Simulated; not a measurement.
Adsorption energy and surface dipole of Si on the 1x1 (0001) surface of hexagonal WC (cut with top plane W), one in a 1x1 cell, started at the site 'hollow W-W-W', worked from the runs' numbers; total energies count from the potentials' own zero.

Level of theory: PBE (plane waves to 420 eV, PAW).

Model: 8 atoms with the adsorbate (W4C3Si), the slab 8.4 Å thick at the start under the adsorbate (thin: gaps and levels are the slab's own), 12x12x1 mesh, Fermi-Dirac 0.1 eV, dipole correction, 3 atoms held, the rest relaxed; symmetry of the start imposed; no spin, no spin-orbit, no U, no dispersion correction. At the end it is bonded to W. In PBE it is, or lies within 0.03 eV of, the lowest of the starts that converged.

```tsv
quantity	value
slab with the adsorbate	-42926.112 eV
clean slab, same cell and mesh	-42289.908 eV
reference, bulk silicon, per atom (not a free atom)	-635.810 eV
area of the cell	7.39 Å²
change of the step from the bottom to the top vacuum level	0.620 eV
```

Question: What is the adsorption energy against this reference?

Answer: E(slab + adsorbate) − E(slab) − E(reference) = -0.39 eV, so in this state the adsorbate is more stable than in the reference, at a coverage of 13.52 a nm².

Question: What dipole does adsorption add to the slab along the outward normal (Helmholtz relation, ε₀ = 0.005526 e/(V·Å))?

Answer: p = −ε₀·A·ΔV = -0.025 e·Å = -0.12 D; its negative end points to the vacuum, which raises the vacuum level.
